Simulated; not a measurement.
# Convergence study of the k-point mesh for AlN (R3m, 2 atoms in the cell)

```xyz
2
Lattice="0.0000 2.2010 2.2010 2.2010 0.0000 2.2010 2.2010 2.2010 0.0000" Properties=species:S:1:pos:R:3 pbc="T T T"
Al     0.0289     0.0289     0.0289
N      1.1005     1.1005     1.1005
```

Level of theory: PBEsol, default PAW files made with PBE (plane waves).

Base settings: basis.ecutwfc = 30.9 Ry; kpoints.mp_grid.grid = 10 10 10; hamiltonian.xc = pbesol; hamiltonian.pseudopotentials = {kind: paw} (the program's default PAW files); scf.occupations.method = fermi_dirac; scf.occupations.width = 0.0037 Ry.

The second cell is the first with its lattice scaled by 0.98.

Only quantities that move along the ladder and can be compared are tabulated.

The count of work is k-points × plane waves × bands × iterations; it is no time. 

The starting cell has typed, rounded lattice constants, without a prior relaxation at this level. Its lattice was rescaled by up to half a per cent. One atom was moved a little off its site on purpose. The program's pressure includes its estimate of the finite-basis (Pulay) stress.

```csv
kpoints.mp_grid.grid,free energy less the last step's (meV/atom),energy of the compressed cell less the first (meV/atom),pressure (GPa),largest difference of a force vector from the last step's (eV/Å),gap on the mesh (eV),count of work / last
2 2 2,734.54,31.30,1.40,0.014,2.614,0.0020
3 3 3,103.17,13.55,-2.55,0.000,3.778,0.0029
4 4 4,19.51,12.71,-2.87,0.000,3.079,0.0064
5 5 5,4.22,12.46,-2.92,0.000,3.672,0.0093
6 6 6,1.01,12.61,-2.92,0.000,3.107,0.016
7 7 7,0.22,12.58,-2.90,0.000,3.405,0.022
8 8 8,0.10,12.63,-2.90,0.000,3.109,0.032
9 9 9,0.07,12.51,-2.90,0.000,3.290,0.042
10 10 10,0.00,12.65,-2.90,0.000,3.109,0.057
11 11 11,0.00,12.61,-2.90,0.000,3.231,0.071
12 12 12,0.00,12.64,-2.90,0.000,3.109,0.092
14 14 14,0.00,12.63,-2.90,0.000,3.109,0.14
15 15 15,-0.01,12.60,-2.90,0.000,3.175,0.17
17 17 17,0.00,12.61,-2.90,0.000,3.160,0.24
18 18 18,-0.01,12.63,-2.90,0.000,3.109,0.28
20 20 20,0.00,12.62,-2.90,0.000,3.109,0.38
23 23 23,0.00,12.62,-2.90,0.000,3.137,0.57
25 25 25,0.00,12.60,-2.90,0.000,3.133,0.72
28 28 28,0.00,12.62,-2.90,0.000,3.109,1.0
```

Coarsest kpoints.mp_grid.grid that holds the pressure within 0.05 GPa of the last step, with all finer ones: 4 4 4, at 0.0064 of the last step's count of work; the step before is off by 0.35 GPa.

Coarsest kpoints.mp_grid.grid that holds the forces within 0.01 eV/Å of the last step, with all finer ones: 3 3 3, at 0.0029 of the last step's count of work; the step before is off by 0.014 eV/Å.

The energy difference between the two cells stays within 1 meV/atom of the last step's from 3 3 3 on, the total only from 7 7 7 on: much of the error is common to both cells and cancels.

The gap on the mesh jumps up and down from mesh to mesh; it is no smooth measure of convergence.

Keys are those of the program.
